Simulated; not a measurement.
Br on the 1x1 (0001) surface of hexagonal WC (cut with top plane W), one in a 2x2 cell: adsorption energies (eV for each) against ½ Br2(g) (plane waves, PAW). Structures relaxed with PBE; the other functionals are single points on them, with slab and gas at the same level. No dispersion, zero-point or thermal terms. Rows are starts at which the adsorbate stayed; left out, since it moved away, changed or didn't bind there, or the run didn't converge: bridge W-W (span 2.9 Å).

Set-up: 29 atoms, 8.4 Å thick at the start under the adsorbate (thin: gaps and levels are the slab's own); mesh 6x6x1; 0.1 eV smearing; dipole correction on; 12 atoms held, the rest relaxed; each run with such symmetry as its start has; no spin, no spin-orbit, no U, no dispersion correction.

```json
[
 {"site": "top W", "PBE": "-1.55", "RPBE": "…", "r2SCAN": "-1.66"},
 {"site": "over C at depth 1.4 Å", "PBE": "-2.57", "RPBE": "…", "r2SCAN": "-2.90"},
 {"site": "hollow W-W-W", "PBE": "-2.38", "RPBE": "…", "r2SCAN": "-2.55"}
]
```

Q: Fill in the missing entries.

A: 
- top W, RPBE: -1.39
- over C at depth 1.4 Å, RPBE: -2.27
- hollow W-W-W, RPBE: -2.10

RPBE moves the energies by 0.25 eV on average against PBE and puts 'over C at depth 1.4 Å' lowest, as PBE does. r2SCAN moves the energies by -0.20 eV on average against PBE and puts 'over C at depth 1.4 Å' lowest, as PBE does.

The program is a code for electronic structure.
